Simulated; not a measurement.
A periodic model of amorphous In9Ga9Zn9O36: The frame is taken from the quench, at a set temperature of 300 K (mean kinetic temperature of the stretch 323 K), run with the CHGNet potential and a short-range wall. O atoms were pushed apart under 1.9 Å during the dynamics, to hinder bonds among them. The volume is set by the preparation, not predicted. It is a model cell: composition and starting density were chosen by hand, and all elements were melted together. The stretch lasted under a few ps.

```
CELL_PARAMETERS angstrom
      9.26442     0.00000     0.00000
      0.00000     9.26442     0.00000
      0.00000     0.00000     9.26442
ATOMIC_POSITIONS crystal
  In 0.30683 0.48898 0.99721
  In 0.70243 0.78266 0.04699
  In 0.52804 0.13639 0.09404
  In 0.50680 0.59206 0.59447
  In 0.40333 0.25108 0.70332
  In 0.35092 0.83557 0.72601
  In 0.03503 0.98802 0.23379
  In 0.71280 0.95000 0.69119
  In 0.98177 0.36696 0.07202
  Ga 0.83869 0.28985 0.71242
  Ga 0.34528 0.85096 0.08272
  Ga 0.83510 0.62657 0.71851
  Ga 0.64536 0.20608 0.45805
  Ga 0.68765 0.48003 0.25697
  Ga 0.33443 0.30477 0.33881
  Ga 0.98371 0.42540 0.43794
  Ga 0.63245 0.43425 0.91463
  Ga 0.19720 0.12794 0.94417
  Zn 0.42304 0.98176 0.43433
  Zn 0.87236 0.07549 0.95143
  Zn 0.03133 0.80497 0.52024
  Zn 0.04918 0.66820 0.22898
  Zn 0.06545 0.76219 0.90641
  Zn 0.16720 0.53475 0.64758
  Zn 0.74084 0.81219 0.38317
  Zn 0.40626 0.67403 0.31800
  Zn 0.11914 0.13452 0.58808
  O  0.63678 0.00393 0.44788
  O  0.07667 0.60762 0.44077
  O  0.15239 0.30962 0.43080
  O  0.65235 0.54865 0.07219
  O  0.34711 0.48915 0.72352
  O  0.66952 0.50372 0.72593
  O  0.56486 0.77743 0.71173
  O  0.34690 0.71701 0.93852
  O  0.19383 0.28872 0.07240
  O  0.87317 0.80646 0.21608
  O  0.37483 0.46972 0.22812
  O  0.89398 0.09493 0.73452
  O  0.47658 0.33049 0.50690
  O  0.62578 0.61212 0.39153
  O  0.63788 0.28303 0.24730
  O  0.81193 0.32704 0.91454
  O  0.37581 0.12140 0.26928
  O  0.63246 0.17795 0.68526
  O  0.51255 0.81867 0.18822
  O  0.36441 0.02050 0.96195
  O  0.84173 0.75899 0.86563
  O  0.90163 0.47986 0.26045
  O  0.18315 0.23011 0.76698
  O  0.14609 0.74140 0.71145
  O  0.20097 0.82779 0.21944
  O  0.02772 0.00965 0.45288
  O  0.07629 0.96687 0.98545
  O  0.46494 0.32462 0.93423
  O  0.33008 0.04977 0.61222
  O  0.67309 0.99759 0.97084
  O  0.83013 0.30254 0.50683
  O  0.38541 0.76347 0.49555
  O  0.96340 0.46248 0.69716
  O  0.08834 0.57044 0.02872
  O  0.91465 0.15310 0.14178
  O  0.83395 0.77043 0.57415
```

The numbers are results of PBE, scalar-relativistic without spin-orbit coupling (plane waves to 420 eV, PAW), not measurements. Sampling: the zone centre alone; Fermi-Dirac width 0.02 eV; no spin polarisation.

Problem. What static pressure (without the ions' kinetic part) does the frame have on this sampling and cutoff?

Solution. -0.02 GPa

Problem. Which atoms bear the largest forces, and how large is the r.m.s. force component?

Solution. O40 (2.08 eV/Å along [-0.15, 0.08, -0.99]), Zn26 (1.80 eV/Å along [0.02, -0.67, -0.74]), O34 (1.74 eV/Å along [0.35, 0.71, 0.61]), In4 (1.60 eV/Å along [0.39, -0.80, -0.46]), Ga17 (1.49 eV/Å along [0.74, -0.55, -0.39]), O31 (1.47 eV/Å along [0.13, 0.97, -0.20]), Ga13 (1.40 eV/Å along [0.49, 0.87, 0.09]), O53 (1.39 eV/Å along [0.04, -0.96, 0.27]). The r.m.s. component is 0.56 eV/Å.
